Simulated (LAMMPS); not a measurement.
An MD run on CuAu (L1_0), 4312 atoms, at 1080 K and 0 GPa, heated as the crystal.

Method: classical MD, pair style eam, the elements' _u3.eam files (universal-3 set of Foiles, Baskes and Daw) (LAMMPS).

Starting crystal:

```
AuCu
1.0
    2.80000     0.00000     0.00000
    0.00000     2.80000     0.00000
    0.00000     0.00000     3.67000
Cu Au
1 1
Cartesian
  0.00000   0.00000   0.00000
  1.40000   1.40000   1.83500
```

What does the simulation give for the state found, the coordination number of Au by Au, the enthalpy per atom, the first peak of g(r), Au-Au, the coordination number of Cu by Cu?

state found: crystal, but no longer L1_0: the cell turned cubic, giving the CsCl type (B2), to which the values here belong; no diffusion seen in 30 ps; coordination number of Au by Au: 5.97 (counted to 3.74 Å); enthalpy per atom: -3.5195 ± 0.0001 eV; first peak of g(r), Au-Au: 3.00 Å, height 2.2; coordination number of Cu by Cu: 6.07 (counted to 3.78 Å).

Caution: the change to B2 is this potential's result. In nature, CuAu is ordered as L1_0 or a related superstructure at low temperature and is a disordered fcc solid solution at high temperature. Caution: a run this short can hold a crystal over, or a liquid under, the potential's melting point.
